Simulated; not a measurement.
How the lattice parameter a of PbI₂ (R-3m, No. 166, 6 atoms in the primitive rhombohedral cell; a is that of the conventional hexagonal cell; start mp-569595) moves with the method

No measured value is used here.

```csv
level (code),value (Å)
LDA,4.467
PBE,4.675
PBEsol,4.541
PBE-D3(BJ),4.555
PBE-D4,4.547
```

Density-functional levels without +SOC have no spin–orbit coupling. LDA, PBE, PBEsol, PBE-D3(BJ), PBE-D4: the relaxation could not lower the start's symmetry, so the cell can be a saddle point above a distorted one. The program's density-functional and Hartree–Fock values are scalar-relativistic unless marked +SOC, with PAW data made under PBE.

A start named mp-… is a Materials Project structure, which need not be a measured phase.

The program is a first-principles code.
